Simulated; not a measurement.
Start from a hypothetical cubic polymorph of Si3N4 with fourfold-coordinated Si (space group I-43d, No. 220; a = 6.4548 Å), not the known α, β or γ phase. Axes: x, y, z lie along the cube axes.

The values are results of PBEsol, PAW, 420 eV (no SOC), not measurements.

A first run, uniaxial strain ε_yy = +2.11 %, gives secant values C11 ≈ 370 GPa and C12 ≈ 190 GPa from its stress. A second run applies isotropic strain +1.40 %.

Question: What does linear elasticity predict for the bulk modulus −ΔP/(ΔV/V₀) in the second run, and what does the run give?

Answer: Linear elasticity: (C11 + 2 C12)/3 = 250 GPa. The run gives 240 GPa; any difference comes from nonlinear terms at these strains and numerical noise.

Whether these cells are dynamically stable was not tested.
